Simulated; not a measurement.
A computed series for BAs: response to strain

The parent structure is BAs in the zinc blende structure (space group F-43m, No. 216).

```cif
data_AsB
_chemical_formula_sum 'B1 As1'
_space_group_name_H-M_alt 'P 1'
_space_group_IT_number 1
_cell_length_a 3.40066
_cell_length_b 3.40066
_cell_length_c 3.40066
_cell_angle_alpha 60.000
_cell_angle_beta 60.000
_cell_angle_gamma 60.000
loop_
_space_group_symop_operation_xyz
  'x, y, z'
loop_
_atom_site_label
_atom_site_type_symbol
_atom_site_fract_x
_atom_site_fract_y
_atom_site_fract_z
_atom_site_occupancy
B1 B 0.00000 0.00000 0.00000 1
As1 As 0.25000 0.25000 0.25000 1
```

Strains are applied to the cell and any free atomic positions relax.

Method: PBE (PAW; 420 eV plane waves; no spin-orbit coupling).

Notes on the quantities. hole mass: degenerate bands, along [100].

| case | electron mass | smallest direct gap | hole mass |
|---|---|---|---|
| base | 1.1 mₑ along k, 0.22 mₑ across (off the special points) | 3.26 eV | 0.21, 0.24, 0.24 mₑ (at Γ) |
| isotropic strain −3.00 % | 1.1 mₑ along k, 0.21 mₑ across (off the special points) | 3.37 eV | 0.22, 0.22, 0.25 mₑ (at Γ) |
| isotropic strain −2.50 % | 1.1 mₑ along k, 0.21 mₑ across (off the special points) | 3.35 eV | 0.22, 0.22, 0.25 mₑ (at Γ) |
| isotropic strain −2.00 % | 1.0 mₑ along k, 0.21 mₑ across (off the special points) | 3.33 eV | 0.23, 0.23, 0.24 mₑ (at Γ) |
| isotropic strain −1.50 % | 0.99 mₑ along k, 0.22 mₑ across (off the special points) | 3.31 eV | 0.23 mₑ (at Γ) |
| isotropic strain +0.50 % | 1.1 mₑ along k, 0.22 mₑ across (off the special points) | 3.24 eV | 0.21, 0.24, 0.24 mₑ (at Γ) |
| isotropic strain +1.00 % | 1.1 mₑ along k, 0.22 mₑ across (off the special points) | 3.22 eV | 0.20, 0.24, 0.24 mₑ (at Γ) |
| isotropic strain +1.50 % | 1.1 mₑ along k, 0.22 mₑ across (off the special points) | 3.20 eV | 0.19, 0.25, 0.25 mₑ (at Γ) |
| isotropic strain +2.00 % | 1.3 mₑ along k, 0.22 mₑ across (off the special points) | 3.19 eV | 0.19, 0.25, 0.25 mₑ (at Γ) |
| isotropic strain +3.00 % | 1.1 mₑ along k, 0.22 mₑ across (off the special points) | 3.14 eV | 0.17, 0.25, 0.25 mₑ (at Γ) |

Effective masses come from finite differences of ±0.01 Å⁻¹. Along k means along the line from Γ to the band edge. The electron mass along k scatters between 0.99 and 1.3 mₑ without a steady trend; these jumps are numerical scatter, not a response to strain. No phonon test of stability was made.
